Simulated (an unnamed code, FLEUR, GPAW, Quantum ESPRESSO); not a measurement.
# One structure in several programs: MnCrB2 (Amm2, 4 atoms in the cell)

Self-consistent single point.

```
MnCrB2
1.0
    2.93119     0.00000     0.00000
    0.00000     1.48429     3.87414
    0.00000    -1.48429     3.87414
Mn Cr B
1 1 2
Direct
  0.00000   0.14456   0.14456
  0.50000   0.85707   0.85707
  0.50000   0.56624   0.56624
  0.00000   0.43213   0.43213
```
Moments meant for the start (each program seeds them in its own way; μB, in the order of the atoms Mn Cr B B): 4.0 3.0 0.0 0.0.

Shared settings, as the unnamed code writes them: kpoints.mp_grid.grid = 4 5 5; scf.occupations.method = gaussian; scf.occupations.width = 0.1 eV. Potentials and cutoffs stand in the table.

```tsv
code	model	largest force (eV/Å)	size of the net moment (μB/atom)	cutoff
FLEUR	PBEsol, all-electron FLAPW (FLEUR), scalar-relativistic valence	–	0.43	Kmax 3.8 1/bohr
GPAW	PBEsol, GPAW PAW datasets PBEsol (made by gpaw-setup)	0.386	0.42	950 eV
unnamed code	PBEsol, PAW files made with PBE	0.412	0.42	default
Quantum ESPRESSO	PBEsol, SSSP 1.1.2 efficiency (PBE) pseudopotentials	0.394	0.44	50 Ry
```

Size of the force on each atom (eV/Å): Sizes of forces hide their directions.

```
code                Mn1    Cr2     B3     B4
----------------  -----  -----  -----  -----
GPAW              0.386  0.146  0.247  0.285
unnamed           0.412  0.079  0.237  0.253
Quantum ESPRESSO  0.394  0.083  0.213  0.264
```

A dash marks a value that a program does not give, or that is left out as unsure.

The moments of Mn and Cr were started parallel. An antiparallel order is possible in this cell too, and is not compared here.

The spread over the programs that give each value: largest force within 0.026 eV/Å; size of the net moment within 0.02 μB/atom.

FLEUR treats all electrons, but the usual bases taken here (sphere radii, linearisation, local orbitals, empty states) were not tested for convergence, so the values are no reference for the others. 

On the base mesh (7 7 7) the same programs gave: GPAW largest force 0.340 eV/Å; the unnamed code largest force 0.365 eV/Å; Quantum ESPRESSO largest force 0.361 eV/Å.

The values differ from the base mesh's, so the mesh still matters here: the table compares the programs at equal settings.

The starting cell comes from a database of computed structures (which also holds hypothetical and non-ambient phases and stackings), without a prior relaxation at this level.

Keys are those of the unnamed code.
